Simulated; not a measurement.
Defect: interstitial H in epsilon TaN, neutral cell. These are PBE, PAW (plane waves to 420 eV) values and carry that method's errors.

72-site cell at the relaxed PBE lattice, a 2×2×2 k-point mesh shifted by half a step along c, smearing 0.10 eV, spin-restricted, no finite-size correction. Energies are static. Spin-orbit coupling is left out. Sites that were not tried may lie lower.

Barriers: single points on a 3×3×3 k-point mesh shifted by half a step along c at the bands' geometries (they differ from the bands' own by up to 0.09 eV, and are uncertain by about as much).

The step: H moves alone to another site; the atom moves 2.06 Å along (0.23, 0.45, 0.00) of the unit cell; the moving atom starts with neighbours 4 N at 2.31, 2 N at 2.47; 2 Ta at 1.92, 2 Ta at 2.12 Å and ends with 4 N at 2.31, 2 N at 2.47; 2 Ta at 1.92, 2 Ta at 2.12 Å.

Problem. Give the migration barrier of this step at the level PBE, PAW.

Solution. 19.6 kcal/mol, the same both ways. At the saddle the moving atom has neighbours 2 N at 2.00; 2 Ta at 1.73 Å. The saddle point's order was not checked, and it lies on a symmetry element of the cell, where a band can be held.
